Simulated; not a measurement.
## BAs, element substitutions

The parent structure is BAs in the zinc blende structure (space group F-43m, No. 216; a = 4.7839 Å).

Each row replaces one element on all its sites; cell and atoms are relaxed.

All numbers come from r2SCAN, without spin-orbit coupling.

```tsv
variant	band gap	density
base	1.38 eV	5.20 g/cm³
B → N	zero	4.84 g/cm³
As → Se	zero	4.90 g/cm³
As → Bi	0.39 eV	8.82 g/cm³
```

With Bi present, leaving out spin-orbit coupling can change the band edges. Stability against distortions was not tested. As relaxed here, AsN, BSe and BiB are hypothetical phases, not in the database extracts checked. All final runs are without spin polarisation. An odd electron count without spin: BSe.
